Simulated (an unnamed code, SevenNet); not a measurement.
For Al4C3 (R-3m, No. 166), the machine-learned potential SevenNet-0 (trained on PBE and PBE+U data) gives:

* **lattice parameter a**: 3.351 Å
* **lattice parameter c**: 25.213 Å

### Question
What does PBE0 (plane waves, PAW; the unnamed code) give for the same quantities?

### Answer

- lattice constant a: 3.331 Å (decreases by 0.6 %)
- lattice parameter c: 24.926 Å (shrinks by 1.1 %)

Changes are worked out from the printed values.

Unless a cell is named, each level is at its own relaxed cell (SevenNet-0 11.68, PBE0 11.40 Å³/atom).

The unnamed code's density-functional and Hartree–Fock values are scalar-relativistic unless marked +SOC, with PAW data made under PBE.
